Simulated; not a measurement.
Starting structure for Cu on the 1x1 (111) surface of fcc Pt, one in a 2x2 cell, started at the site 'hollow Pt-Pt-Pt over Pt at depth 4.6 Å'.

```xyz
17
Lattice="5.6144 0.0000 0.0000 -2.8072 4.8622 0.0000 0.0000 0.0000 26.0000" Properties=species:S:1:pos:R:3 pbc="T T T"
Pt     0.0000     1.6207     9.5649
Pt    -1.4036     4.0519     9.5649
Pt     2.8072     1.6207     9.5649
Pt     1.4036     4.0519     9.5649
Pt     1.4036     0.8104    11.8668
Pt     0.0000     3.2415    11.8668
Pt     4.2108     0.8104    11.8668
Pt     2.8072     3.2415    11.8668
Pt     0.0000     0.0000    14.1332
Pt    -1.4036     2.4311    14.1332
Pt     2.8072     0.0000    14.1332
Pt     1.4036     2.4311    14.1332
Pt     0.0000     1.6207    16.4351
Pt    -1.4036     4.0519    16.4351
Pt     2.8072     1.6207    16.4351
Pt     1.4036     4.0519    16.4351
Cu     1.4036     0.8104    18.6551
```

Method: PBE (plane waves to 420 eV, PAW).

Slab: 17 atoms, 6.9 Å thick at the start under the adsorbate (thin: gaps and levels are the slab's own); k 6x6x1, smearing 0.1 eV, dipole-corrected; 8 atoms held, the rest relaxed; symmetry of the start imposed; no spin, no spin-orbit, no U, no dispersion correction. Held atoms (counted from 1): 1, 2, 3, 4, 5, 6, 7, 8.

**Question.** Which atoms move most when this structure relaxes, how far, and what energy is gained?

**Answer.** the energy falls by 0.36 eV. At the end it is bonded to 3 Pt. In PBE it is, or lies within 0.03 eV of, the lowest of the starts that converged. Moves over a fifth of the largest (Å, atoms counted from 1):

```csv
atom,Δx,Δy,Δz
Cu17,0.00,0.00,-0.32
```

Path of the relaxation:

```tsv
step	E − E_final (eV)	largest force component (eV/Å)
1	0.360	1.732
2	0.045	0.756
3	0.016	0.485
4	0.000	0.031
5	0.000	0.030
6	0.000	0.001
```
